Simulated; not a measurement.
The reference is CsPbCl3 in the cubic perovskite structure (space group Pm-3m, No. 221; a = 5.6188 Å).

Perturbation: a hydrostatic pressure of 60 GPa.

Levels (PAW): PBEsol (420 eV, no spin-orbit coupling); r2SCAN (500 eV, without spin-orbit coupling).

The geometry is relaxed with PBEsol.

```
Quantity            Value
---------------  --------
PBEsol pressure  60.0 GPa
```

What does r2SCAN give at this geometry for the pressure?

The pressure increases by 6.0 GPa to 66.0 GPa.

Single points use the geometry relaxed with PBEsol. Their cutoffs differ, which shifts pressures a little. The mesh was chosen for an insulator and is coarse for the gapless case. Load acts through the strain it causes; cell and atoms are relaxed under it. No phonon test of stability was made. No other phases were tried under pressure. All final runs are without spin polarisation. Many cubic perovskites are stable only at high temperature; tilts and polar distortions were not tested. This is not the structure that CsPbCl3 has at room temperature and ambient pressure.
